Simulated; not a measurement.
# Stackings of TaSe2 on TiS2

Shifts are of the upper layer in fractions of its own cell; each row is held in its registry by symmetry or ends near it. The vacuum step is the top level less the bottom one. Sheets (TiS2 octahedral (1T); TaSe2 trigonal-prismatic (1H); layers strained to one cell).

Methods: PBE+D3(BJ) (plane waves to 420 eV, PAW); PBE (plane waves to 420 eV, PAW); r2SCAN (plane waves to 500 eV, PAW). Geometries and values that name no level are of the first. Scalar-relativistic, without spin–orbit coupling; the runs are not spin-polarised. A dipole correction is on.

```csv
registry and contact,space group,spacing (Å),energy over the lowest (meV/Å²),vacuum step (eV)
"antiparallel, no shift; facing Se atop S",P3m1,3.32,___,-0.39
"antiparallel, shifted by (1/3,2/3); facing atoms over hollows or bridges",P3m1,2.74,0.0,-0.37
"antiparallel, shifted by (2/3,1/3); facing atoms over hollows or bridges",P3m1,2.93,4.6,-0.38
"parallel, no shift; facing atoms over hollows or bridges",P3m1,2.85,2.3,-0.38
"parallel, shifted by (1/3,2/3); facing atoms over hollows or bridges",P3m1,2.90,4.4,-0.33
"parallel, shifted by (2/3,1/3); facing Se atop S",P3m1,3.30,11.8,-0.41
```

Task: What belongs in the gaps?

Result: 
- antiparallel, no shift; facing Se atop S, energy over the lowest (meV/Å²): 12.3
